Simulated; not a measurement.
A 120-atom cell of O vacancy + F interstitial in corundum, charge +1, off equilibrium (a step of a relaxation). The numbers are results of PBE, PAW (plane waves to 420 eV), not measurements. 2×2×2 Γ-centred k-points, no spin polarisation. The relaxation began from host sites, with small random moves. Other starts of this defect can end lower.

```
120
Lattice="9.618 0.000 0.000 -4.809 8.329 0.000 0.000 0.000 13.125" Properties=species:S:1:pos:R:3 pbc="T T T"
Al    -0.058    -0.007     1.928
Al    -0.044    -0.034     4.599
Al    -0.006     0.006     8.501
Al     0.006    -0.005    11.180
Al    -0.056     2.755     0.246
Al    -0.020     2.824     4.158
Al     0.058     2.767     6.820
Al    -0.008     2.772    10.690
Al     2.428     1.333     2.435
Al     2.402     1.389     6.307
Al     2.408     1.383     8.991
Al     2.405     1.391    12.870
O     -1.677     2.889     9.844
O     -0.741     1.494    12.032
O     -1.436     2.729     5.475
O      1.487    -0.017     3.337
O      0.738     1.284     9.844
O      0.739     1.452     5.504
O     -0.730     4.045    12.033
O      1.675     0.113     7.651
O      0.940     1.445     1.111
O      1.466     2.782    12.034
O      0.741     4.108     5.450
O      3.137     0.120     1.099
O      1.671     2.658     7.663
O      3.340     0.006     9.849
O      1.691     2.945     3.284
O      3.884     1.384     7.653
O      3.138     2.657     1.088
Al    -2.423     4.140     1.992
Al    -2.353     4.166     4.590
Al    -2.400     4.157     8.505
Al    -2.408     4.173    11.182
Al    -2.407     6.946     0.254
Al    -2.406     6.933     4.124
Al    -2.399     6.946     6.814
Al    -2.404     6.933    10.694
Al     0.009     5.551     2.435
Al    -0.008     5.549     6.314
Al     0.007     5.549     9.002
Al    -0.002     5.561    12.879
O     -3.144     5.435     3.288
O     -4.081     7.051     9.842
O     -3.133     5.660    12.031
O     -3.818     6.943     5.481
O     -0.914     4.220     3.297
O     -1.672     5.432     9.841
O     -1.661     5.661     5.469
O     -3.143     8.225    12.030
O     -0.739     4.270     7.652
O     -1.479     5.554     1.100
O     -0.928     6.940    12.040
O     -1.670     8.218     5.478
O      0.784     4.313     1.102
O     -0.732     6.836     7.656
O      0.927     4.170     9.839
O     -0.728     7.050     3.281
O      1.477     5.545     7.655
O      0.730     6.827     1.100
Al     4.806    -0.008     1.938
Al     4.802     0.000     4.628
Al     4.816    -0.003     8.508
Al     4.812     0.008    11.184
Al     4.815     2.777     0.253
Al     4.801     2.773     4.131
Al     4.806     2.778     6.801
Al     4.814     2.769    10.688
Al     7.262     1.373     2.403
Al     7.248     1.427     6.345
Al     7.211     1.382     9.003
Al     7.254     1.414    12.843
O      4.069     1.272     3.273
O      3.138     2.884     9.851
O      4.066     1.506    12.027
O      3.341     2.776     5.476
O      6.259     0.051     3.304
O      5.549     1.267     9.842
O      5.587     1.543     5.478
O      4.072     4.045    12.038
O      6.476     0.105     7.661
O      5.783     1.369     1.131
O      6.279     2.773    12.023
O      5.554     4.050     5.469
O      7.910     0.092     1.053
O      6.478     2.665     7.648
O      8.139     0.003     9.849
O      6.475     2.832     3.264
O      8.693     1.393     7.657
O      7.999     2.649     1.125
Al     2.411     4.170     1.941
Al     2.410     4.171     4.624
Al     2.412     4.167     8.507
Al     2.403     4.157    11.181
Al     2.410     6.941     0.240
Al     2.398     6.976     4.080
Al     2.408     6.949     6.810
Al     2.399     6.944    10.685
Al     4.817     5.550     2.437
Al     4.802     5.551     6.310
Al     4.812     5.558     9.003
Al     4.805     5.551    12.886
O      1.665     5.435     3.274
O      0.737     7.045     9.847
O      1.671     5.667    12.023
O      0.927     6.948     5.470
O      3.868     4.166     3.279
O      3.137     5.431     9.845
O      3.135     5.665     5.476
O      1.675     8.217    12.025
O      4.081     4.278     7.660
O      3.335     5.556     1.102
O      3.882     6.945    12.025
O      3.158     8.211     5.526
O      5.544     4.277     1.085
O      4.075     6.827     7.648
O      5.747     4.159     9.841
O      4.074     7.006     3.318
O      6.284     5.556     7.649
O      5.490     6.826     1.070
F     -0.958     1.752     3.296
```

Question: Which atoms (counted from 1) feel the largest forces, and how much energy is released by the end of this relaxation?

Answer: 
| atom | Fx | Fy | Fz | size (eV/Å) |
|---|---|---|---|---|
| Al68 | -5.56 | 0.54 | -2.09 | 5.96 |
| Al6 | 3.32 | 3.89 | 2.61 | 5.74 |
| Al2 | 2.35 | -1.87 | 3.88 | 4.90 |
| F120 | 1.50 | -4.21 | -0.59 | 4.51 |
| Al1 | 2.45 | -2.01 | -3.06 | 4.40 |
| O84 | 1.76 | 1.07 | 2.35 | 3.12 |
Relaxation lowers the energy by 3.84 eV.
